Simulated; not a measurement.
The parent structure is ZrS$_{2}$ in the CdI2 type structure (space group P-3m1, No. 164; layered, stacked along the Cartesian z axis).

```yaml
crystal:
  lattice:
    - [3.67430, 0.00000, 0.00000]
    - [-1.83715, 3.18204, 0.00000]
    - [0.00000, 0.00000, 5.86030]
  atoms:
    - { symbol: Zr, position: [0.00000, 0.00000, 0.00000] }
    - { symbol: S, position: [0.33333, 0.66667, 0.24615] }
    - { symbol: S, position: [0.66667, 0.33333, 0.75385] }
```

Cartesian axes are those of the cell as printed.

Level of theory: r2SCAN+rVV10 (PAW, no spin-orbit coupling).

Strains are applied to the cell and any free atomic positions relax; under biaxial strain the out-of-plane vector relaxes too.

One change was made to it. Results:

The width of the top valence band shrinks by 0.107 eV to 1.87 eV; the smallest direct gap grows by 0.108 eV to 1.91 eV; the band gap increases by 0.08 eV (1.17 eV → 1.25 eV).

Problem. Name the change that was made.
(A) uniaxial strain ε_zz = +1.98 %
(B) biaxial strain −1.68 %, plane normal [001], relaxed out of plane
(C) isotropic strain +5.97 %

Solution. A, uniaxial strain ε_zz = +1.98 %. For comparison, the band gap in the other runs: biaxial strain −1.68 %, plane normal [001], relaxed out of plane gives 1.08 eV; isotropic strain +5.97 % gives 1.66 eV.

Stability against distortions was not tested.
